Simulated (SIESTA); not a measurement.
SIESTA 5.4.2, DFT, PBE, numerical atomic orbitals DZP, PseudoDojo PBE standard norm-conserving (rewritten from UPF to PSML): KNbO3 (from the phase in space group 38, mp-5246) (O3KNb), 5 atoms. Basis and mesh were picked for this test and aren't claimed converged.

```json
{
  "cell": "4.01, 4.07, 4.07 Å; 89.8, 90, 90°",
  "task": "scf",
  "k mesh": "4×4×4",
  "PAO.BasisSize": "DZP",
  "PAO.EnergyShift": "0.01 Ry",
  "MeshCutoff": "300 Ry",
  "ElectronicTemperature": "300 K",
  "MaxSCFIterations": "200",
  "SCF.DM.Tolerance": "0.0001",
  "Diag.ParallelOverK": "true",
  "SolutionMethod": "diagon (default)",
  "Diag.Algorithm": "Divide-and-Conquer (default)",
  "SCF.H.Tolerance": "0.001 eV (default)",
  "k-points": "44",
  "basis_orbitals": "67",
  "electrons": "40",
  "real_space_mesh": "48×48×48"
}
```

Settings of this run: SCF.Mixer.Method = linear, SCF.Mixer.Weight = 0.25, SCF.Mixer.History = 6, SCF.Mix = Hamiltonian, SCF.Mix.First = true, SCF.Mixer.Restart = 0; 2 ranks.

```tsv
iteration	FreeEng (eV)	dDmax	dHmax (eV)
1	-3848.616757	0.650351	17.539048
2	-3864.015519	0.192593	6.576815
3	-3865.359891	0.095186	1.768083
4	-3865.445030	0.035348	0.880725
5	-3865.472582	0.019844	0.480379
6	-3865.481935	0.011362	0.272117
7	-3865.485213	0.006520	0.193798
8	-3865.486401	0.004255	0.136036
9	-3865.486847	0.002850	0.094531
10	-3865.487019	0.001901	0.065227
11	-3865.487089	0.001264	0.044790
12	-3865.487117	0.000838	0.030661
13	-3865.487129	0.000555	0.020951
14	-3865.487134	0.000367	0.014307
15	-3865.487137	0.000250	0.009772
16	-3865.487138	0.000178	0.006681
17	-3865.487138	0.000128	0.004575
18	-3865.487138	0.000092	0.003140
19	-3865.487139	0.000067	0.002160
20	-3865.487139	0.000049	0.001491
21	-3865.487139	0.000036	0.001034
22	-3865.487139	0.000026	0.000725
```

It converged after 22 SCF iterations.

Task: Which change of one setting makes this cycle converge in far fewer steps?

Result: This is not unique; one that fits is SCF.Mixer.Method = Broyden (11 SCF iterations), all else kept. The first change moves the result by: energy equal as printed, forces (largest component) 0.18 meV/Å, pressure under 0.001 GPa. Counts are of single runs.
